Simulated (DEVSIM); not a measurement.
Device: Ni/Ta2O5/SiO2/p-Si capacitor, at 300 K.

Layer 1 from the left is Ta2O5, thickness (nm) 19.0. Layer 2 from the left is SiO2, thickness (nm) 1.40. Layer 3 from the left is Si, thickness (nm) 11000, Na (cm⁻³) 2.5e15.

Metal gate on the left, work function 5.1 eV. Fixed charge at the semiconductor interface 1.9e10 cm⁻² (in units of +e); interface traps 1e10 cm⁻² eV⁻¹, uniform in energy, neutral level at 0.5 of the gap above the valence band.

Constants are typed, rounded textbook-type inputs, not results; the design itself was drawn at random and stands for no fabricated device. Values at 300 K.

Ta2O5: gap (eV) 4.4, affinity (eV) 3.3, permittivity 24. SiO2: gap (eV) 9, affinity (eV) 0.9, permittivity 3.9. Si: gap (eV) 1.124, affinity (eV) 4.05, permittivity 11.7, Nc (cm⁻³) 2.86e19, Nv (cm⁻³) 3.1e19.

DEVSIM, 1D Poisson equation in equilibrium, Boltzmann statistics, complete ionisation; no quantum confinement or tunnelling. Metal contacts follow the ideal Schottky-Mott rule: no Fermi-level pinning, no interface dipoles.

### Question
What does the simulation give for the threshold voltage (band bending 2φF), the minimum of the low-frequency capacitance, the flat-band voltage?

### Answer
threshold voltage (band bending 2φF) 0.83 V; minimum of the low-frequency capacitance 0.0218 μF/cm²; flat-band voltage 0.17 V.
